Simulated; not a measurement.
# How far PBE-D3(BJ) and r2SCAN+rVV10 part for WS2, uniaxial strain ε_xx = −1.36 %

Start from WS2 in the 2H-MoS2 type structure (space group P6_3/mmc, No. 194; a = 3.1543 Å, c = 12.1409 Å; layered, stacked along the Cartesian z axis). Axes: x lies along a and z along c of the hexagonal cell.

(Cell as relaxed with PBE-D3(BJ).)

Levels (PAW, earlier PAW set): PBE-D3(BJ) (420 eV, without spin-orbit coupling); r2SCAN+rVV10 (500 eV, no SOC).

Each level relaxes its own structure.

```csv
base,PBE-D3(BJ),r2SCAN+rVV10
volume per atom,17.44 Å³,18.12 Å³
lattice parameter a,3.154 Å,3.170 Å
band gap,0.88 eV,1.13 eV
```

One thing is altered: uniaxial strain ε_xx = −1.36 %, all other strain components held at zero; the atoms relax in the strained cell.

```json
[
 {"quantity": "shift of the gap caused by the change", "PBE-D3(BJ)": "0.00 eV", "r2SCAN+rVV10": "+0.01 eV"},
 {"quantity": "band gap", "PBE-D3(BJ)": "0.88 eV", "r2SCAN+rVV10": "1.14 eV"},
 {"quantity": "valence-band top at Γ (three highest levels, from the VBM)", "PBE-D3(BJ)": "0.00, -1.36, -1.43 eV", "r2SCAN+rVV10": "0.00, -1.22, -1.72 eV"},
 {"quantity": "smallest direct gap", "PBE-D3(BJ)": "1.92 eV", "r2SCAN+rVV10": "1.99 eV"},
 {"quantity": "hole mass (principal values)", "PBE-D3(BJ)": "0.54, 0.63, 0.84 mₑ (at Γ)", "r2SCAN+rVV10": "0.61, 0.71, 0.71 mₑ (at Γ)"}
]
```

PBE-D3(BJ)'s band gap lies 0.26 eV below r2SCAN+rVV10's; PBE-D3(BJ)'s smallest direct gap lies 0.07 eV below r2SCAN+rVV10's. Neither level is exact; r2SCAN+rVV10 is the comparison here, not a measurement.

With r2SCAN+rVV10 the conduction-band minimum was read on a fine line between Γ and K before the strain, but at a point of the coarser 12×12×3 mesh after it, so the gap shift of +0.01 eV can't be told from zero. Spin-orbit coupling, missing from the scalar runs, can matter with W. Masses are band curvatures over ±0.01 Å⁻¹ around the edge. No phonon test of stability was made.
